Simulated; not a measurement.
The parent structure is TiAl$_{3}$ (space group I4/mmm, No. 139; a = 3.848 Å, c = 8.613 Å; relaxed with 0.1 eV smearing). Axes: x, y, z lie along a, b, c of the conventional cell.

All numbers come from PBE (plane waves to 420 eV, PAW, no spin-orbit coupling).

One thing is altered: a pure shear with ε_yz = ε_zy = 0.0168, atoms relaxed at fixed cell.

### Question
Predict the stress tensor and what it implies for the stiffness.

### Answer
Stress of the strained cell less that of the base (GPa, compression positive):
```
    0.0     0.0     0.0
    0.0     0.2    -3.1
    0.0    -3.1     0.2
```

Then −Δσ/γ with γ = 2ε = 0.0336 gives secant stiffness values (nonlinear terms included at this strain): C44 ≈ 93 GPa.

As a check, the harmonic strain energy −½ V₀ Δσ:ε is 5.2 meV/atom; the computed energy rise is 5.2 meV/atom.

No phonon test of stability was made. All final runs are without spin polarisation.

The program is a code for electronic structure.
